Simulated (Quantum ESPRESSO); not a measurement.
**Worked example: self-consistent single point of ScAl (Pm-3m, 2 atoms in the cell) in Quantum ESPRESSO**

Computed with LDA (PW92), PseudoDojo standard norm-conserving (LDA) pseudopotentials (plane waves; Quantum ESPRESSO 7.5).

The input file:

```fortran
&CONTROL
 calculation = 'scf'
 prefix = 'run'
 outdir = './out'
 pseudo_dir = './'
 verbosity = 'high'
 tprnfor = .true.
 tstress = .true.
/
&SYSTEM
 ibrav = 0
 nat = 2
 ntyp = 2
 ecutwfc = 80
 occupations = 'smearing'
 smearing = 'fermi-dirac'
 degauss = 0.0073499
/
&ELECTRONS
 conv_thr = 1.0d-10
 mixing_beta = 0.4
/
ATOMIC_SPECIES
Sc    44.9559  Sc.upf
Al    26.9815  Al.upf
ATOMIC_POSITIONS {crystal}
Sc    0.50000000    0.50000000    0.50000000
Al    0.00000000    0.00000000    0.00000000
K_POINTS {automatic}
10 10 10  0 0 0
CELL_PARAMETERS {angstrom}
   3.38046100     0.00000000     0.00000000
   0.00000000     3.38046100     0.00000000
   0.00000000     0.00000000     3.38046100
```

The program printed (abridged):

```
     Message from routine setup:
     using ibrav=0 with symmetry is DISCOURAGED, use correct ibrav instead
     G-vector sticks info
     --------------------
     sticks:   dense  smooth     PW     G-vecs:    dense   smooth      PW
     Sum        1041    1041    305                25269    25269    4139

     bravais-lattice index     =            0
     lattice parameter (alat)  =       6.3881  a.u.
     unit-cell volume          =     260.6900 (a.u.)^3
     number of atoms/cell      =            2
     number of atomic types    =            2
     number of electrons       =        14.00
     number of Kohn-Sham states=           11
     kinetic-energy cutoff     =      80.0000  Ry
     charge density cutoff     =     320.0000  Ry
     scf convergence threshold =      1.0E-10
     mixing beta               =       0.4000
     number of iterations used =            8  plain     mixing
     Exchange-correlation= SLA  PW   NOGX NOGC
                           (   1   4   0   0   0   0   0)

     crystal axes: (cart. coord. in units of alat)
               a(1) = (   1.000000   0.000000   0.000000 )
               a(2) = (   0.000000   1.000000   0.000000 )
               a(3) = (   0.000000   0.000000   1.000000 )

     reciprocal axes: (cart. coord. in units 2 pi/alat)
               b(1) = (  1.000000  0.000000  0.000000 )
               b(2) = (  0.000000  1.000000  0.000000 )
               b(3) = (  0.000000  0.000000  1.000000 )

     ./Sc.upf
     Pseudo is Norm-conserving + core correction, Zval = 11.0
     Using radial grid of 1622 points,  6 beta functions with:

     ./Al.upf
     Pseudo is Norm-conserving + core correction, Zval =  3.0
     Using radial grid of 1854 points,  6 beta functions with:

     atomic species   valence    mass     pseudopotential
     Sc               11.00    44.95590     Sc( 1.00)
     Al                3.00    26.98150     Al( 1.00)

     48 Sym. Ops., with inversion, found

   Cartesian axes

     site n.     atom                  positions (alat units)
         1        Sc     tau(   1) = (   0.5000000   0.5000000   0.5000000  )
         2        Al     tau(   2) = (   0.0000000   0.0000000   0.0000000  )

   Crystallographic axes

     site n.     atom                  positions (cryst. coord.)
         1        Sc     tau(   1) = (  0.5000000  0.5000000  0.5000000  )
         2        Al     tau(   2) = (  0.0000000  0.0000000  0.0000000  )

     number of k points=    56  Fermi-Dirac smearing, width (Ry)=  0.0073
                       cart. coord. in units 2pi/alat
        k(    1) = (   0.0000000   0.0000000   0.0000000), wk =   0.0020000
        k(    2) = (   0.0000000   0.0000000   0.1000000), wk =   0.0120000
        k(    3) = (   0.0000000   0.0000000   0.2000000), wk =   0.0120000
   [... 53 lines left out ...]

     Dense  grid:    25269 G-vectors     FFT dimensions: (  40,  40,  40)

     Initial potential from superposition of free atoms

     starting charge      13.9955, renormalised to      14.0000

     Self-consistent Calculation

     iteration #  1     ecut=    80.00 Ry     beta= 0.40
     Davidson diagonalization with overlap

---- Real-time Memory Report at c_bands before calling an iterative solver
            83 MiB given to the printing process from OS
            51 MiB allocation reported by mallinfo(arena+hblkhd)
------------------
     ethr =  1.00E-02,  avg # of iterations =  2.4

     Threshold (ethr) on eigenvalues was too large:
     Diagonalizing with lowered threshold

     Davidson diagonalization with overlap

---- Real-time Memory Report at c_bands before calling an iterative solver
            84 MiB given to the printing process from OS
            52 MiB allocation reported by mallinfo(arena+hblkhd)
------------------
     ethr =  6.04E-05,  avg # of iterations =  5.5

     total energy              =    -101.52284154 Ry
     estimated scf accuracy    <       0.01529372 Ry

     iteration #  2     ecut=    80.00 Ry     beta= 0.40
     Davidson diagonalization with overlap

---- Real-time Memory Report at c_bands before calling an iterative solver
            88 MiB given to the printing process from OS
            58 MiB allocation reported by mallinfo(arena+hblkhd)
------------------
     ethr =  1.09E-04,  avg # of iterations =  2.0

     total energy              =    -101.52343196 Ry
     estimated scf accuracy    <       0.00286974 Ry

     iteration #  3     ecut=    80.00 Ry     beta= 0.40
     Davidson diagonalization with overlap

---- Real-time Memory Report at c_bands before calling an iterative solver
            88 MiB given to the printing process from OS
            59 MiB allocation reported by mallinfo(arena+hblkhd)
------------------
     ethr =  2.05E-05,  avg # of iterations =  2.4

     total energy              =    -101.52343892 Ry
     estimated scf accuracy    <       0.00050038 Ry

   [... 8 blocks of this kind left out ...]

     iteration # 12     ecut=    80.00 Ry     beta= 0.40
     Davidson diagonalization with overlap

---- Real-time Memory Report at c_bands before calling an iterative solver
            92 MiB given to the printing process from OS
            65 MiB allocation reported by mallinfo(arena+hblkhd)
------------------
     ethr =  1.23E-11,  avg # of iterations =  1.8

     total energy              =    -101.52352199 Ry
     estimated scf accuracy    <          3.0E-10 Ry

     iteration # 13     ecut=    80.00 Ry     beta= 0.40
     Davidson diagonalization with overlap

---- Real-time Memory Report at c_bands before calling an iterative solver
            92 MiB given to the printing process from OS
            65 MiB allocation reported by mallinfo(arena+hblkhd)
------------------
     ethr =  2.14E-12,  avg # of iterations =  4.2

     End of self-consistent calculation

          k = 0.0000 0.0000 0.0000 (  3119 PWs)   bands (ev):

   -39.7327 -18.5908 -18.5908 -18.5908   0.8659   8.5894   8.5894  11.8666
    11.8666  11.8666  12.9254

     occupation numbers
     1.0000   1.0000   1.0000   1.0000   1.0000   0.9985   0.9985   0.0000
     0.0000   0.0000   0.0000

          k = 0.0000 0.0000 0.1000 (  3146 PWs)   bands (ev):

   -39.7313 -18.6081 -18.5893 -18.5893   1.0072   8.4466   8.6593  11.4548
    11.4548  11.8871  12.5362

     occupation numbers
     1.0000   1.0000   1.0000   1.0000   1.0000   0.9996   0.9969   0.0000
     0.0000   0.0000   0.0000

   [... 54 blocks of this kind left out ...]

     the Fermi energy is     9.2370 ev

!    total energy              =    -101.52352199 Ry
     estimated scf accuracy    <          2.0E-11 Ry
     smearing contrib. (-TS)   =      -0.00229716 Ry
     internal energy E=F+TS    =    -101.52122484 Ry

     The total energy is F=E-TS. E is the sum of the following terms:
     one-electron contribution =     -41.68362450 Ry
     hartree contribution      =      24.46940525 Ry
     xc contribution           =     -18.28213989 Ry
     ewald contribution        =     -66.02486569 Ry

     convergence has been achieved in  13 iterations

     Forces acting on atoms (cartesian axes, Ry/au):

     atom    1 type  1   force =     0.00000000    0.00000000    0.00000000
     atom    2 type  2   force =     0.00000000    0.00000000    0.00000000

     Total force =     0.000000     Total SCF correction =     0.000000

          total   stress  (Ry/bohr**3)                   (kbar)     P=      -50.12
  -0.00034068   0.00000000   0.00000000          -50.12        0.00        0.00
   0.00000000  -0.00034068   0.00000000            0.00      -50.12        0.00
   0.00000000   0.00000000  -0.00034068            0.00        0.00      -50.12

   JOB DONE.
```

The run converged in 13 iterations.

The starting cell comes from a database of computed structures (which also holds hypothetical and non-ambient phases and stackings), without a prior relaxation at this level. Its lattice was rescaled by up to half a per cent. With a pressure of about -5 GPa the cell is away from its equilibrium volume at this level.
